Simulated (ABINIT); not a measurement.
ABINIT is run on CuRhO2 (R-3m, 4 atoms in the cell), and the run fails. The aim is a self-consistent single point with DFT, PBEsol, plane waves, PAW (JTH v2.0 PBE PAW, files made for PBE).

Cell that was meant: a = 5.9908 Å, b = 5.9908 Å, c = 5.9908 Å, α = 29.74°, β = 29.74°, γ = 29.74°.

Part of the input:

```
ngkpt 6 6 6
nshiftk 1
shiftk 0 0 0
nstep 2
tolvrs 1.0e-12
prtwf 0
prtden 0
```

The program printed (abridged):

```
--- !BeginCycle
solver: {iscf: 17, nstep: 2, nline: 4, wfoptalg: 10, }
tolerances: {tolvrs: 1.00E-12, }
...

     iter   Etot(hartree)      deltaE(h)  residm     nres2
 ETOT  1  -325.52739898592    -3.255E+02 5.520E+01 5.272E+02
 ETOT  2  -346.01733691718    -2.049E+01 3.230E-01 1.411E+04

 Cartesian components of stress tensor (hartree/bohr^3)
  sigma(1 1)= -5.72546846E-02  sigma(3 2)= -1.42205692E-13
  sigma(2 2)= -5.72546846E-02  sigma(3 1)=  0.00000000E+00
  sigma(3 3)=  1.54090615E-02  sigma(2 1)=  0.00000000E+00
 scprqt:  WARNING -
  nstep=    2 was not enough SCF cycles to converge;
  density residual=  1.411E+04 exceeds tolvrs=  1.000E-12

 ----iterations are completed or convergence reached----

 reduced coordinates (array xred) for    4 atoms
       0.500000000000      0.500000000000      0.500000000000
   [... lines left out ...]
 Fermi (or HOMO) energy (hartree) =   0.58358   Average Vxc (hartree)=  -0.43478
 Fermi (or HOMO) energy (eV) =  15.87994   Average Vxc (eV)= -11.83089
   [... lines left out ...]
 prteigrs : prtvol=0 or 1, do not print more k-points.

--- !EnergyTerms
kinetic             :  4.90561476872620E+01
hartree             :  8.68579568874557E+01
xc                  : -1.19949574923412E+01
Ewald energy        : -2.12681498663808E+02
psp_core            :  1.03859702597620E+01
local_psp           : -2.43475962423085E+02
internal            : -3.23049451163095E+02
'-kT*entropy'       : -2.04041805085623E-04
total_energy        : -3.23049655204900E+02
total_energy_eV     : -8.79062817362118E+03
...

-Cartesian components of stress tensor (GPa)         [Pressure=  9.7188E+02 GPa]
- sigma(1 1)= -1.68449070E+03  sigma(3 2)= -4.18383519E-09
- sigma(2 2)= -1.68449070E+03  sigma(3 1)=  0.00000000E+00
- sigma(3 3)=  4.53350165E+02  sigma(2 1)=  0.00000000E+00

 Calculation completed.
```

Problem. What caused this, and what should be changed?

Solution. The fault is an iteration limit that is too low. The loop is cut before its threshold is met, so whatever is printed at the end is not self-consistent. To fix it, raise the limit, or leave it to the default. The run ended unconverged after 2 iterations.

An input that runs soundly differs in these lines (not the only fix; some lines may just follow from the change or write a value another way):
```diff
-nstep 2
+nstep 50
```

With that input, the run converged in 26 iterations: free energy E − TS -9289.55 eV; top of the valence band (on the code's own zero) 7.45 eV; gap on the k-point mesh 0.67 eV; pressure -1.82 GPa; largest force (vector length) 1.264 eV/Å (DFT, PBEsol, plane waves, PAW (JTH v2.0 PBE PAW, files made for PBE)).

On the sound input: the starting cell comes from a database of published, mostly measured structures (it also holds non-ambient and calculated ones), without a prior relaxation at this level. The potentials were made for another functional than the one used. Forces in this geometry exceed 1 eV/Å.

These are the values that this program gave, and no reference: the one-centre exchange-correlation terms come from a truncated expansion.
